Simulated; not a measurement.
Results of revPBE (plane waves, PAW) for cubic perovskite RbZnF3.

Run with plane-wave cutoff 520 eV, 8×8×8 k mesh, Fermi–Dirac smearing 0.01 eV, scalar-relativistic PAW data made under PBE.

A third-order Birch–Murnaghan fit to the energies gives V0 = 15.393 Å³/atom, B0 = 58.1 GPa, B′ = 4.7.

| V (Å³/atom) | P (GPa) |
|---|---|
| 14.470 | … |
| 14.778 | 2.61 |
| 15.085 | 1.23 |
| 15.393 | 0.00 |
| 15.701 | … |
| 16.009 | … |
| 16.317 | … |

**Question.** Estimate the withheld pressures from this fit; the answers are the runs' own values.

**Answer.** 
- 14.470, P (GPa): 4.16
- 15.701, P (GPa): -1.10
- 16.009, P (GPa): -2.08
- 16.317, P (GPa): -2.95

The formula P = (3/2) B0 (x^(7/3) − x^(5/3)) [1 + (3/4)(B′ − 4)(x^(2/3) − 1)] with x = V0/V meets the computed pressures within 0.01 GPa when these rounded values are put in.

Measured, for comparison: equilibrium volume per atom 14.01 Å³/atom (temperature not stated, no zero-point or thermal correction; as tabulated in Moreira and Dias (2007), arXiv:cond-mat/0703451). Computed (rounded) less measured: equilibrium volume per atom +9.9 %. For the largest miss, another phase or state or a fault of the measured value is possible beside the level's own.

Note: the volume lies 10 % above that of the published cell.

Static lattice: no zero-point or thermal effects.
